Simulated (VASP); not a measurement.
**CaB6: stress against strain**

CaB6 (cab6, Pm-3m, 10.194 Å³/atom and stress up to 0.11 GPa in the relaxed cell, cube axes along x, y and z) under an equal strain ε along x and y, with z held. PBE in VASP (plane waves, PAW), 600 eV, 8×8×8 Γ-centred mesh, Gaussian smearing 0.05 eV; ions are relaxed, or left where forces stay under 0.02 eV/Å, within the symmetry of each cell. Stress is positive for a compressed cell.

Here s stands for strain and y for stress xx.

```
strain (%)  stress xx (GPa)
----------  ---------------
-3.00                     ?
-1.50                  7.16
-1.00                  4.70
-0.50                  2.35
0.00                   0.11
0.50                  -2.05
1.00                  -4.11
1.50                  -6.07
```

The 7 complete rows are fitted with a straight line, y against s. Means: s 0, y 0.299. About the means, the sum of products is -30.855 and the sum of squares of s is 7.0000; the slope is their ratio. Least squares gives y = 0.299 - 4.4079·s. Residuals (row less fit): 0.249, -0.007, -0.153, -0.189, -0.145, -0.001, 0.243; standard error 0.201 (degrees of freedom: 5). The slope gives the elastic constants C11 + C12 = 441 ± 8 GPa (± standard error of the fit, which holds the terms cut off).

### Question
What does the fit predict for y at s = -3.00, and how far is the calculated value from it?

### Answer
y = 0.299 - 4.4079 × (-3.0) = 13.523 GPa. The calculation gives 15.20 GPa, 1.677 GPa above the prediction (7.9 % of the range of y in the table). The row lies outside the fitted rows, so this is an extrapolation. From the scatter of the fitted rows alone, a prediction at this place has a standard error of 0.313 GPa, so the miss is 5.4 times that.

A polynomial of degree 2 through the 12 other runs of the series gives 15.13 there, so most of the miss is curvature that the fit leaves out. This level leaves no gap over 0.05 eV at strain -3.00, -1.50, -1.00, -0.50, 0.50, 1.00, 1.50 %. Rows are the converged runs of the series near zero and its far end, less any whose ions stayed unrelaxed beside relaxed ones; series whose fitted rows scatter by over a few per cent of the range, as at a crossing or softening among them, aren't shown in this form. Most that stay on the fit to the last digits aren't either.
